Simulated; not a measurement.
## Energy of HfSi (space group No. 194) less that of HfSi (space group No. 62), by level of theory

The No. 194 phase is hypothetical: HfSi set in the TiAs structure type. No measured value is used here.

```tsv
level (code)	value (meV/atom)
PBE	…
PBEsol	345
PBE-D3(BJ)	352
```

Problem. Some entries are withheld; supply them.

Solution. 
- PBE, value (meV/atom): 295

Density-functional levels without +SOC have no spin–orbit coupling. Each level is taken at its own relaxed cell. The program's density-functional and Hartree–Fock values are scalar-relativistic unless marked +SOC, with PAW data made under PBE.
